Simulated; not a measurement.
Take TaS2 in the CdI2 type structure (space group P-3m1, No. 164; a = 3.331 Å, c = 5.785 Å; layered, stacked along the Cartesian z axis; relaxed with 0.1 eV smearing) as the base.

Calculations: PBE-D3(BJ), PAW, 420 eV (no spin-orbit coupling).

Before the change:

```
Quantity   Result
--------  -------
Pressure  0.0 GPa
```

Now apply this change: the cell is scaled by 0.9944 in all directions; the atoms relax in the strained cell.

**Question.** What happens to the largest internal atomic displacement, pressure and energy relative to the base?

**Answer.** The largest internal atomic displacement is 0.015 Å; the pressure (mean of the normal stresses, compression positive) goes from zero to 1.0 GPa; the energy goes up by 1.0 meV/atom.

No phonon test of stability was made. The values are for the undistorted three-atom cell, which can't hold the charge-density wave that this phase (1T-TaS2) forms in reality. All final runs are without spin polarisation. An odd electron count without spin: TaS2.
